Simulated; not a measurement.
Take ZrS$_{2}$ in the CdI2 type structure (space group P-3m1, No. 164; layered, stacked along the Cartesian z axis) as the base.

```yaml
crystal:
  lattice:
    - [3.57808, 0.00000, 0.00000]
    - [-1.78904, 3.09871, 0.00000]
    - [0.00000, 0.00000, 5.54013]
  atoms:
    - { symbol: Zr, position: [0.00000, 0.00000, 0.00000] }
    - { symbol: S, position: [0.33333, 0.66667, 0.26473] }
    - { symbol: S, position: [0.66667, 0.33333, 0.73527] }
```

Cartesian axes are those of the cell as printed.

Level of theory: PBEsol-D3(BJ), without spin-orbit coupling.

Strains are applied to the cell and any free atomic positions relax.

One change was made to it. Results:

```tsv
quantity	base	after
shortest interatomic distance	4.788 bohr	4.772 bohr
band gap	0.29 eV	0.17 eV
```

Name the change that was made.
A) uniaxial strain ε_xx = −2.50 %
B) uniaxial strain ε_xx = +1.50 %
C) uniaxial strain ε_xx = −3.00 %
D) uniaxial strain ε_xx = −1.50 %

D, uniaxial strain ε_xx = −1.50 %. For comparison, the band gap in the other runs: uniaxial strain ε_xx = −3.00 % gives zero; uniaxial strain ε_xx = −2.50 % gives 0.09 eV; uniaxial strain ε_xx = +1.50 % gives 0.35 eV.

Stability against distortions was not tested. All final runs are without spin polarisation. Gaps under 0.05 eV, about the width of the smearing, are given as zero. A zero or small gap of ZrS2 can be the functional's error rather than a property of the material.
